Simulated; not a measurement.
Take InP in the zinc blende structure (space group F-43m, No. 216; a = 5.878 Å) as the base. Axes: x, y, z lie along the cube axes.

Method: PBEsol, no spin-orbit coupling.

Before the change:

Valence-band top at Γ: 0.00, 0.00, 0.00 eV
Band gap: 0.57 eV

Now apply this change: uniaxial strain ε_zz = +1.50 %, all other strain components held at zero; the atoms relax in the strained cell.

Question: How does this affect the valence-band top at Γ, stress, energy relative to the base and band gap?

Answer: The valence-band top at Γ (three highest levels, from the VBM) goes from 0.00, 0.00, 0.00 eV to 0.00, 0.00, -0.07 eV; the stress (xx, yy, zz, yz, xz, xy; compression positive) comes out as (-0.75, -0.75, -1.40, 0.00, 0.00, 0.00) GPa; the energy increases by 1.7 meV/atom; the band gap drops by 0.105 eV (0.57 eV → 0.46 eV).

No phonon test of stability was made.
